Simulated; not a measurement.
An input (PBE (PAW, without spin-orbit coupling)):

Input:
```yaml
crystal:
  lattice:
    - [-1.6557363826, 1.6557363826, 1.7054084741]
    - [1.6557363826, -1.6557363826, 1.7054084741]
    - [1.6557363826, 1.6557363826, -1.7054084741]
  atoms:
    - { symbol: Nb, position: [0, 0, 0] }
basis: { ecutwfc: 420, ecutrho_ratio: 4, xc_grid: 2, fft_grid_basis: typed }
kpoints: { mp_grid: { grid: [28, 28, 28] } }
hamiltonian:
  xc: pbe
  dispersion: none
  pseudopotentials: { kind: paw }
scf: { occupations: { method: fermi_dirac, width: 0.1 }, convergence: { dr2_threshold: 0.0000000001 } }
relax: { f_tol: 0.005, max_steps: 50 }
output: { forces: true, stress: true }
checkpoint: { write: state.ck, write_every: 1000 }
```

**Question.** Which symmetry and how many k-points will the program report, and about how many plane waves at Γ?

**Answer.** Space group I4/mmm (ITA 139) with 16 operations, k-points 1639 of 21952, and 369 plane waves at Γ.

**Question.** And the final pressure?

**Answer.** -4.67 GPa (compression positive).

The cells carry an imposed strain or load. Stability against distortions was not tested. All final runs are without spin polarisation. The cell was made from Nb in the bcc (W type) structure (space group Im-3m, No. 229) by this change: uniaxial strain ε_zz = +3.00 %.
